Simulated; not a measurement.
zinc blende CdTe, (001) cell, strained to CdSe +1.0% (held in plane at the lattice of CdSe strained by +1 %): strain -5.42 and -5.42 % in plane, +6.83 % along the normal after relaxing.

```yaml
crystal:
  lattice:
    - [4.42548, 0.00000, 0.00000]
    - [0.00000, 4.42548, 0.00000]
    - [0.00000, 0.00000, 7.06929]
  atoms:
    - { symbol: Cd, position: [0.00000, 0.00000, 0.00000] }
    - { symbol: Te, position: [0.50000, 0.00000, 0.25000] }
    - { symbol: Cd, position: [0.50000, 0.50000, 0.50000] }
    - { symbol: Te, position: [0.00000, 0.50000, 0.75000] }
```

Methods: PBE (plane waves to 420 eV, PAW); r2SCAN (plane waves to 500 eV, PAW); PBE with spin-orbit coupling (plane waves to 420 eV, PAW); HSE06 (plane waves to 420 eV, PAW); HSE06 with spin-orbit coupling (plane waves to 420 eV, PAW). Geometries and values that name no level are of the first. Values not marked SOC have no spin–orbit coupling. Its k-point mesh 7×7×5, Fermi–Dirac width 0.01 eV. HSE06 ran on meshes of its own (5×5×3, 4×4×3); its edges and gaps are taken over the mesh and over extra points off it, mostly where PBE has its edges.

All levels ran on one geometry.

```csv
level,mesh,gap (eV),valence edge over the mean potential (eV),conduction edge (eV)
PBE,7×7×5,0.50,0.27,0.77
r2SCAN,7×7×5,1.00,0.02,1.02
HSE06,5×5×3,___,___,___
PBE+SOC,7×7×5,0.23,0.55,0.77
HSE06+SOC,4×4×3,___,___,___
```

**Question.** What belongs in the gaps?

**Answer.** 
- HSE06, gap (eV): 1.34
- HSE06, valence edge over the mean potential (eV): -0.20
- HSE06, conduction edge (eV): 1.14
- HSE06+SOC, gap (eV): 1.04
- HSE06+SOC, valence edge over the mean potential (eV): 0.10
- HSE06+SOC, conduction edge (eV): 1.15
